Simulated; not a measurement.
# Ag2O, pressure series

Base system: Ag₂O (space group Pn-3m, No. 224; a = 4.707 Å).

Cell and atoms are relaxed at each pressure.

Computed with PBEsol (PAW, without spin-orbit coupling).

```
P (GPa)  V (Å³/atom)
-------  -----------
-2.00         17.804
-1.00         17.582
0.29          17.320
0.69          17.243
1.48          17.098
3.00          16.838
```

A third-order Birch–Murnaghan fit to these points gives V₀ = 17.38 Å³/atom, B₀ = 88 GPa and B₀′ = 5.2. At pressure 3 GPa the volume is 96.9 % of V₀.

The mesh was chosen for an insulator and is coarse for the gapless case. Load acts through the strain it causes; cell and atoms are relaxed under it. Stability against distortions was not tested. No Hubbard U is applied, and correlation can decide whether such a compound is a metal. The final runs are not spin-polarised.
